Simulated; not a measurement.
A structure of (Ge)7/(CdS)7 zinc blende (110) superlattice on CdS (CdS held in this type, which need not be the stable form) off equilibrium:

```
CELL_PARAMETERS angstrom
      4.19022     0.00000     0.00000
      0.00000     5.92528     0.00000
      0.00000     0.00000    28.57601
ATOMIC_POSITIONS crystal
  Ge 0.00000 0.00000 0.00000
  Ge 0.50000 0.25000 0.00000
  Ge 0.50000 0.50000 0.06954
  Ge 0.00000 0.75000 0.06954
  Ge 0.00000 0.00000 0.13908
  Ge 0.50000 0.25000 0.13908
  Ge 0.50000 0.50000 0.20862
  Ge 0.00000 0.75000 0.20862
  Ge 0.00000 0.00000 0.27816
  Ge 0.50000 0.25000 0.27816
  Ge 0.50000 0.50000 0.34770
  Ge 0.00000 0.75000 0.34770
  Ge 0.00000 0.00000 0.41724
  Ge 0.50000 0.25000 0.41724
  Cd 0.50000 0.50000 0.48867
  S  0.00000 0.75000 0.48867
  Cd 0.00000 0.00000 0.56199
  S  0.50000 0.25000 0.56199
  Cd 0.50000 0.50000 0.63530
  S  0.00000 0.75000 0.63530
  Cd 0.00000 0.00000 0.70862
  S  0.50000 0.25000 0.70862
  Cd 0.50000 0.50000 0.78194
  S  0.00000 0.75000 0.78194
  Cd 0.00000 0.00000 0.85525
  S  0.50000 0.25000 0.85525
  Cd 0.50000 0.50000 0.92857
  S  0.00000 0.75000 0.92857
```

Level of theory: PBE (plane waves to 420 eV, PAW). No spin–orbit coupling. Its k-point mesh 7×5×1, Fermi–Dirac width 0.01 eV.

### Question
What forces act on the atoms (eV/Å, in the order given), and what is the pressure?

### Answer
```tsv
atom	Fx	Fy	Fz
Ge1	0.000	0.121	-0.164
Ge2	0.000	-0.720	-0.101
Ge3	0.000	0.043	0.186
Ge4	0.000	-0.665	-0.255
Ge5	0.000	0.483	0.002
Ge6	0.000	-0.181	-0.032
Ge7	0.000	0.185	0.000
Ge8	0.000	-0.447	0.000
Ge9	0.000	0.483	-0.002
Ge10	0.000	-0.181	0.032
Ge11	0.000	0.043	-0.186
Ge12	0.000	-0.665	0.255
Ge13	0.000	0.121	0.164
Ge14	0.000	-0.720	0.101
Cd15	0.000	-0.016	0.279
S16	0.000	0.902	-0.542
Cd17	0.000	0.145	0.114
S18	0.000	0.057	0.214
Cd19	0.000	-0.055	0.010
S20	0.000	-0.001	-0.054
Cd21	0.000	0.044	0.000
S22	0.000	-0.006	0.000
Cd23	0.000	-0.055	-0.010
S24	0.000	-0.001	0.054
Cd25	0.000	0.145	-0.114
S26	0.000	0.057	-0.214
Cd27	0.000	-0.016	-0.279
S28	0.000	0.902	0.542
```

Pressure: -0.38 GPa.
